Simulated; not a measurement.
Consider the following.

End structure of the (210) surface of 3C silicon carbide in its 1x1 cell (cut with top plane Si, bottom plane C), relaxed from an ideal cut (the real face may reconstruct), with unlike faces, outermost plane spacing 0.49 Å in the ideal cut, from a spin-polarised start (in the relaxation 1 Si–Si bonds formed):

```
CELL_PARAMETERS angstrom
      4.38000     0.00000     0.00000
     -2.19000     4.89699     0.00000
      0.00000     0.00000    27.50000
ATOMIC_POSITIONS crystal
  C  0.33091 0.26516 0.29889
  Si 0.33769 0.58140 0.32095
  C  0.70714 0.90801 0.33201
  Si 0.58796 0.19420 0.34612
  C  0.98956 0.50313 0.36555
  Si 0.90367 0.80598 0.38395
  C  0.30003 0.10005 0.40262
  Si 0.19768 0.39834 0.41981
  C  0.59761 0.69950 0.43759
  Si 0.49820 0.99921 0.45552
  C  0.89759 0.29965 0.47322
  Si 0.79824 0.59960 0.49101
  C  0.19846 0.89948 0.50893
  Si 0.09703 0.19842 0.52677
  C  0.49538 0.49904 0.54436
  Si 0.39977 0.80159 0.56247
  C  0.80173 0.09919 0.58062
  Si 0.69816 0.39979 0.59706
  C  0.09395 0.69959 0.61489
  Si 0.99608 0.99301 0.63624
  C  0.39932 0.30474 0.65285
  Si 0.28806 0.59933 0.66873
  C  0.67566 0.90462 0.68642
  Si 0.71015 0.24696 0.69343
```

Model: 24-atom slab, C12Si12, 11.3 Å thick at the start, 7x5x1 mesh, Fermi-Dirac 0.025 eV, dipole correction, all atoms relaxed; no symmetry held; spin-polarised from one start with parallel moments (other orders not tried), no spin-orbit, no U. The starting moment vanished.

What is the computed gap of the slab on its k-mesh (PBE)?

0.60 eV

Predict the highest filled level below the top vacuum level from PBE.

5.03 eV

Estimate the surface energy (mean of two unlike faces) that PBE returns for this input.

3.76 J/m²
